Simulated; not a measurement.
We consider 1T (CdI2-type) VBr₂, described by HSE06-D3(BJ) (plane waves, PAW).

Numerical settings: plane-wave cutoff 460 eV, 9×9×4 k mesh (along the axes of the cell as run), Fermi–Dirac smearing 0.01 eV, spin-polarised start, scalar-relativistic PAW data made under PBE.

Cell (relaxed at this level):

```cif
data_Br2V
_chemical_formula_sum 'V1 Br2'
_space_group_name_H-M_alt 'P 1'
_space_group_IT_number 1
_cell_length_a 3.76847
_cell_length_b 3.76847
_cell_length_c 5.98932
_cell_angle_alpha 90.000
_cell_angle_beta 90.000
_cell_angle_gamma 120.000
loop_
_space_group_symop_operation_xyz
  'x, y, z'
loop_
_atom_site_label
_atom_site_type_symbol
_atom_site_fract_x
_atom_site_fract_y
_atom_site_fract_z
_atom_site_occupancy
V1 V 0.00000 0.00000 0.00000 1
Br1 Br 0.33333 0.66667 0.24420 1
Br2 Br 0.66667 0.33333 0.75580 1
```

**Question.** What does this level give for the band gap and direct gap at Γ?

**Answer.** 
band gap: 3.71 eV (on the SCF k mesh)
direct gap at Γ: 4.65 eV

Note: the run is ferromagnetic (one V per cell, 3 μB per cell), an order that was assumed, not searched for or taken from measurement (VBr₂ orders antiferromagnetically at low temperature); the relaxation could not lower the start's symmetry, so the cell can be a saddle point above a distorted one.

Spin–orbit coupling is not included.

Static lattice: no zero-point or thermal effects.
